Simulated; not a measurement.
## What strain tensor (xx, yy, zz, yz, xz, xy) = (+1.66, −0.24, +0.74, −1.14, +0.51, −2.03) % does to MoSe2

Consider MoSe2 in the 2H-MoS2 type structure (space group P6_3/mmc, No. 194; a = 3.277 Å, c = 12.732 Å; layered, stacked along the Cartesian z axis). Axes: x lies along a and z along c of the hexagonal cell.

One thing is altered: strain tensor (xx, yy, zz, yz, xz, xy) = (+1.66, −0.24, +0.74, −1.14, +0.51, −2.03) %, atoms relaxed at fixed cell.

All numbers come from PBE-D3(BJ), spin-orbit coupling left out. Γ-centred 12×12×3 mesh, Fermi–Dirac width 0.05 eV.

```tsv
quantity	base	changed	shift
volume per atom	19.74 Å³	20.15 Å³	+0.416 Å³
space group	P6_3/mmc (No. 194)	P-1 (No. 2)	–
shortest interatomic distance	2.526 Å	2.521 Å	-0.005 Å
energy relative to the base (free energy F)	0 meV/atom	+11 meV/atom	+11 meV/atom
band gap	0.74 eV	0.79 eV	+0.05 eV
gap character	–	indirect, Γ → k = (0.167, 0.167, 0) in the run's primitive reciprocal basis	–
smallest direct gap	1.46 eV	1.39 eV	-0.07 eV
valence-band top at Γ (three highest levels, from the VBM)	0.00, -0.68, -1.19 eV	0.00, -0.71, -1.10 eV	–
stress (xx, yy, zz, yz, xz, xy; compression positive)	–	(-2.70, 0.01, -0.53, 0.41, -0.25, 2.84) GPa	–
```

No phonon test of stability was made. Labels are those of the standard path for the cell's own space group.
